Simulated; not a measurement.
AlB2-type AlB2 was calculated with PBE (PAW).

Run with plane-wave cutoff 520 eV, 24×24×16 k mesh (along the axes of the cell as run), Fermi–Dirac smearing 0.05 eV, scalar-relativistic PAW data made under PBE.

Starting structure:

```
CELL_PARAMETERS angstrom
      3.01000     0.00000     0.00000
     -1.50500     2.60674     0.00000
      0.00000     0.00000     3.26000
ATOMIC_POSITIONS crystal
  Al 0.00000 0.00000 0.00000
  B  0.66667 0.33333 0.50000
  B  0.33333 0.66667 0.50000
```

Question: Into what structure does the relaxation of cell and atoms lead at this level, with the symmetry of the start kept?

Answer: The volume rises by 0.7 %; final space group P6/mmm.
```
CELL_PARAMETERS angstrom
      3.00817     0.00000     0.00000
     -1.50409     2.60516     0.00000
      0.00000     0.00000     3.28784
ATOMIC_POSITIONS crystal
  Al 0.00000 0.00000 0.00000
  B  0.66667 0.33333 0.50000
  B  0.33333 0.66667 0.50000
```
